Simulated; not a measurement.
Pair distribution function (O-Ti) of PbTiO3 (tetragonal perovskite), cell Ti18Pb18O54, begun in the crystal structure [in the run: it stayed crystalline; mean temperature 534 K (target 540 K); density 6.96 g/cm³, volume +15 % from the start crystal's; cell edges -1, -2, +18 % from the start crystal's; besides heat or pressure, so large a change may be the level's miss, or another phase or state; Γ point only, which a denser mesh shifts by -0.1 GPa in pressure and 0.02 eV/Å in forces], from MD at 534 K. Method: PBE (plane waves, PAW). Volume per atom 14.46 Å³, mean pressure 0.0 GPa.

| r (Å) | g(r) |
|---|---|
| 1.02 | 0.00 |
| 1.06 | 0.00 |
| 1.10 | 0.00 |
| 1.14 | 0.00 |
| 1.18 | 0.00 |
| 1.22 | 0.00 |
| 1.26 | 0.00 |
| 1.30 | 0.00 |
| 1.34 | 0.00 |
| 1.38 | 0.00 |
| 1.42 | 0.00 |
| 1.46 | 0.00 |
| 1.50 | 0.00 |
| 1.54 | 0.00 |
| 1.58 | 0.00 |
| 1.62 | 0.10 |
| 1.66 | 0.83 |
| 1.70 | 3.22 |
| 1.74 | 4.85 |
| 1.78 | 4.27 |
| 1.82 | 2.93 |
| 1.86 | 3.54 |
| 1.90 | 6.06 |
| 1.94 | 7.52 |
| 1.98 | 8.56 |
| 2.02 | 7.56 |
| 2.06 | 5.77 |
| 2.10 | 3.71 |
| 2.14 | 2.01 |
| 2.18 | 1.25 |
| 2.22 | 0.70 |
| 2.26 | 0.39 |
| 2.30 | 0.15 |
| 2.34 | 0.09 |
| 2.38 | 0.04 |
| 2.42 | 0.01 |
| 2.46 | 0.00 |
| 2.50 | 0.00 |
| 2.54 | 0.00 |
| 2.58 | 0.00 |
| 2.62 | 0.00 |
| 2.66 | 0.00 |
| 2.70 | 0.01 |
| 2.74 | 0.02 |
| 2.78 | 0.04 |
| 2.82 | 0.07 |
| 2.86 | 0.08 |
| 2.90 | 0.16 |
| 2.94 | 0.22 |
| 2.98 | 0.28 |
| 3.02 | 0.42 |
| 3.06 | 0.45 |
| 3.10 | 0.47 |
| 3.14 | 0.50 |
| 3.18 | 0.47 |
| 3.22 | 0.46 |
| 3.26 | 0.35 |
| 3.30 | 0.30 |
| 3.34 | 0.22 |
| 3.38 | 0.13 |
| 3.42 | 0.10 |
| 3.46 | 0.06 |
| 3.50 | 0.03 |
| 3.54 | 0.03 |
| 3.58 | 0.01 |
| 3.62 | 0.00 |
| 3.66 | 0.01 |
| 3.70 | 0.02 |
| 3.74 | 0.02 |
| 3.78 | 0.04 |
| 3.82 | 0.07 |
| 3.86 | 0.14 |
| 3.90 | 0.21 |
| 3.94 | 0.35 |
| 3.98 | 0.49 |
| 4.02 | 0.74 |
| 4.06 | 0.96 |
| 4.10 | 1.34 |
| 4.14 | 1.82 |
| 4.18 | 2.16 |
| 4.22 | 2.57 |
| 4.26 | 3.12 |
| 4.30 | 3.22 |
| 4.34 | 3.27 |
| 4.38 | 3.03 |
| 4.42 | 2.38 |
| 4.46 | 2.11 |
| 4.50 | 1.68 |
| 4.54 | 1.40 |
| 4.58 | 1.16 |

Problem. From these data, give where the first shell ends and the number of neighbours in it.

Solution. g is nil from 2.5 to 2.7 Å, so any cut there serves; 1.7 Ti round each O and 5.0 O round each Ti in the shell, from n = 4πρ∫r²g(r)dr.
